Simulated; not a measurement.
Adsorption energy and surface dipole of F on the 1x1 (0001) surface of TiB2 (cut with top plane 2 B), one in a 2x2 cell, started 0.88 Å to the side of a surface B atom, worked from the runs' numbers; total energies count from the potentials' own zero.

All values below come from PBE (plane waves to 420 eV, PAW).

Set-up: 45 atoms, 9.5 Å thick at the start under the adsorbate (thin: gaps and levels are the slab's own); mesh 5x5x1; 0.1 eV smearing; dipole correction on; 20 atoms held, the rest relaxed; held to the start's symmetry, so lower structures may exist; no spin, no spin-orbit, no U, no dispersion correction. At the end it has left the starting site, 0.88 Å sideways, and sits on top of a single B atom, 1.40 Å from it. In PBE it is, or lies within 0.03 eV of, the lowest of the starts that converged.

```tsv
quantity	value
slab with the adsorbate	-35820.763 eV
clean slab, same cell and mesh	-35011.916 eV
reference, ½ F2(g)	-805.593 eV
area of the cell	31.85 Å²
change of the step from the bottom to the top vacuum level	0.365 eV
```

Q: What is the adsorption energy against this reference?

A: E(slab + adsorbate) − E(slab) − E(reference) = -3.25 eV, so in this state the adsorbate is more stable than in the reference, at a coverage of 3.14 a nm².

Q: What dipole does adsorption add to the slab along the outward normal (Helmholtz relation, ε₀ = 0.005526 e/(V·Å))?

A: p = −ε₀·A·ΔV = -0.064 e·Å = -0.31 D; its negative end points to the vacuum, which raises the vacuum level.
